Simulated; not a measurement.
Worked example: self-consistent single point of SrF2 (I4mm, 3 atoms in the cell) in the unnamed code.

Level of theory: PBE (plane waves, PAW; the unnamed code).

```
SrF2
1.0
    0.00000     2.88550     2.88550
    2.88550     0.00000     2.88550
    2.88550     2.88550     0.00000
Sr F
1 2
Direct
  0.00866   0.00866   0.99134
  0.25000   0.25000   0.25000
  0.75000   0.75000   0.75000
```

Reference input (self-consistent single point, DFT, PBE, plane waves, default PAW files): basis.ecutwfc = 420 eV; kpoints.mp_grid.grid = 7 7 7; hamiltonian.xc = pbe; hamiltonian.pseudopotentials = {kind: paw} (the program's default PAW files); scf.occupations.method = fermi_dirac; scf.occupations.width = 0.02 eV. This run's input differs from it in these lines:

Unnamed-code input:
```diff
@@ -13,3 +13,3 @@
 kpoints:
-  mp_grid: { grid: [7, 7, 7] }
+  mp_grid: { grid: [8, 8, 8], shift: [0.5, 0.5, 0.5] }
 hamiltonian:
```

Output (repeated stretches shortened):

```
SCF iter   1: F=—  HF=-5167.173708 eV  |F-HF|=—  |Δ(HF+E_count)|=         —  Δρ=4.14e-4  dr2=4.01e-5  ethr=1.77e-3  ⟨swp⟩=9.7  Hψ=15750  notcnv=0
all-band conjugate gradients solve this SCF's bands
preconditioner: auto → none
SCF iter   2: F=—  HF=-5167.175724 eV  |F-HF|=—  |Δ(HF+E_count)|=   2.02e-3  Δρ=4.27e-4  dr2=5.81e-5  ethr=1.67e-7  ⟨swp⟩=4.1  Hψ=7884  notcnv=0
SCF iter   3: F=—  HF=-5167.175750 eV  |F-HF|=—  |Δ(HF+E_count)|=   2.54e-5  Δρ=1.68e-4  dr2=7.15e-6  ethr=1.67e-7  ⟨swp⟩=2.0  Hψ=3168  notcnv=0
SCF iter   4: F=—  HF=-5167.175799 eV  |F-HF|=—  |Δ(HF+E_count)|=   4.97e-5  Δρ=3.96e-5  dr2=8.78e-7  ethr=2.98e-8  ⟨swp⟩=2.0  Hψ=4137  notcnv=0
SCF iter   5: F=—  HF=-5167.175800 eV  |F-HF|=—  |Δ(HF+E_count)|=   6.12e-7  Δρ=3.48e-5  dr2=6.39e-7  ethr=3.66e-9  ⟨swp⟩=2.1  Hψ=3640  notcnv=0
SCF iter   6: F=—  HF=-5167.175800 eV  |F-HF|=—  |Δ(HF+E_count)|=   1.71e-7  Δρ=1.40e-5  dr2=1.08e-7  ethr=2.66e-9  ⟨swp⟩=2.2  Hψ=3033  notcnv=0
SCF iter   7: F=-5167.175800 eV  HF=-5167.175800 eV  |F-HF|=3.00e-9  |Δ(HF+E_count)|=   3.67e-8  Δρ=2.77e-6  dr2=3.59e-9  ethr=4.17e-10  ⟨swp⟩=6.0  Hψ=10921  notcnv=0
SCF 1 converged in 7 iterations: F = -5167.175800 eV  dr2 = 3.59e-9
Free energy (F): -5167.175800 eV
Internal energy: -5167.175800 eV  (E = F + TS)
E sigma→0 (E₀):  -5167.175800 eV
Fermi energy:    6.821297 eV
--- Forces (eV/Å), atoms counted from 1 ---
  atom   1  Sr    -0.00000314    -0.00000314    -0.23371128
  atom   2  F      0.00000179     0.00000179     0.11685889
  atom   3  F      0.00000049     0.00000049     0.11685874
--- Stress (GPa, compression-positive) ---
        3.283648       0.000023       0.000018
        0.000023       3.283648       0.000018
        0.000018       0.000018       3.228912
  P = ⅓ Tr σ = 3.2654 GPa (32.654 kbar)
  The stress holds the Pulay correction. Without it, at fixed plane waves, as pw.x and ABINIT print it: P = 2.7775 GPa
```

The run converged in 7 iterations. Against the reference run the free energy is nearly the same (within 1 meV/atom), the pressure stays at 3.27 GPa, the largest force stays at 0.234 eV/Å and the gap on the mesh goes from 7.048 to 7.149 eV.

The starting cell has typed, rounded lattice constants, without a prior relaxation at this level. Its lattice was rescaled by up to half a per cent. One atom was moved a little off its site on purpose. The unnamed code's pressure includes its estimate of the finite-basis (Pulay) stress. Another mesh or the band path of this cell gives a smaller gap, so this value is not converged in the mesh.

The mesh has a lower symmetry than the crystal, so small forces and shears that the space group forbids can appear.

The shifted mesh leaves out Γ, where the lowest conduction level of the reference run lies, so its gap comes out larger.
